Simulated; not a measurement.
L1₀ (CuAu-type) FePd was calculated with rVV10 (plane waves, PAW).

Run with plane-wave cutoff 520 eV, 20×20×16 k mesh (along the axes of the cell as run), Fermi–Dirac smearing 0.05 eV, spin-polarised with parallel moments, scalar-relativistic PAW data made under PBE.

Energies at three volumes about the minimum:

```csv
V (Å³/atom),E − E_lowest (meV/atom)
13.805,3.03
14.087,0.00
14.368,2.79
```

Task: Fit a parabola by hand: where is the minimum, and what is the bulk modulus?

Result: Slopes: (0.00 − 3.03)/(14.087 − 13.805) = -10.745 and (2.79 − 0.00)/(14.368 − 14.087) = 9.929 meV/Å³. Curvature E″ = 2 × (9.929 − (-10.745))/(14.368 − 13.805) = 73.442 meV/Å⁶. From the middle of the first interval, the slope vanishes at V0 = 13.9460 − (-10.745)/73.442 = 14.092 Å³/atom. B = V0 E″ = 14.092 × 73.442 meV/Å³ × 0.1602 GPa per meV/Å³ = 166 GPa. The full Birch–Murnaghan fit to all volumes gives V0 = 14.087 Å³/atom and B0 = 165 GPa.

Shape and atoms are relaxed at each volume.

Note: the bulk modulus comes from volumes at which shape and atoms were relaxed.
